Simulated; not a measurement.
## Response to strain in KF

The reference is KF in the rock salt structure (space group Fm-3m, No. 225; a = 5.307 Å). Axes: x, y, z lie along the cube axes.

Strains are applied to the cell and any free atomic positions relax.

Method: PBEsol (plane waves to 420 eV, PAW, no spin-orbit coupling).

Notes on the quantities. energy relative to the base: free energy F; pressure: mean of the normal stresses, compression positive.

```json
[
 {"change": "base", "band gap": "6.15 eV", "energy relative to the base": "0 meV/atom", "electron mass": "0.54 mₑ (at Γ)", "pressure": "-0.01 GPa"},
 {"change": "uniaxial strain ε_zz = −2.50 %", "band gap": "6.25 eV", "energy relative to the base": "+2.9 meV/atom", "electron mass": "0.55 mₑ along z, 0.52 mₑ across (at Γ)", "pressure": "0.95 GPa"},
 {"change": "uniaxial strain ε_zz = −1.50 %", "band gap": "6.21 eV", "energy relative to the base": "+1.0 meV/atom", "electron mass": "0.54 mₑ (at Γ)", "pressure": "0.53 GPa"},
 {"change": "uniaxial strain ε_zz = −1.00 %", "band gap": "6.19 eV", "energy relative to the base": "+0.4 meV/atom", "electron mass": "0.54 mₑ (at Γ)", "pressure": "0.34 GPa"},
 {"change": "uniaxial strain ε_zz = −0.50 %", "band gap": "6.17 eV", "energy relative to the base": "+0.1 meV/atom", "electron mass": "0.54 mₑ (at Γ)", "pressure": "0.16 GPa"},
 {"change": "uniaxial strain ε_zz = +0.50 %", "band gap": "6.12 eV", "energy relative to the base": "+0.1 meV/atom", "electron mass": "0.54 mₑ (at Γ)", "pressure": "-0.17 GPa"},
 {"change": "uniaxial strain ε_zz = +1.00 %", "band gap": "6.10 eV", "energy relative to the base": "+0.4 meV/atom", "electron mass": "0.54 mₑ (at Γ)", "pressure": "-0.32 GPa"},
 {"change": "uniaxial strain ε_zz = +1.50 %", "band gap": "6.07 eV", "energy relative to the base": "+0.9 meV/atom", "electron mass": "0.54 mₑ (at Γ)", "pressure": "-0.46 GPa"},
 {"change": "uniaxial strain ε_zz = +2.00 %", "band gap": "(withheld)", "energy relative to the base": "(withheld)", "electron mass": "0.54 mₑ (at Γ)", "pressure": "(withheld)"},
 {"change": "uniaxial strain ε_zz = +2.50 %", "band gap": "6.01 eV", "energy relative to the base": "+2.3 meV/atom", "electron mass": "–", "pressure": "-0.73 GPa"}
]
```

**Question.** What belongs in the blanks?

**Answer.** 
- uniaxial strain ε_zz = +2.00 %, band gap: 6.04 eV
- uniaxial strain ε_zz = +2.00 %, energy relative to the base: +1.5 meV/atom
- uniaxial strain ε_zz = +2.00 %, pressure: -0.60 GPa

Masses are band curvatures over ±0.01 Å⁻¹ around the edge. Whether these cells are dynamically stable was not tested.

The program is an electronic-structure code.
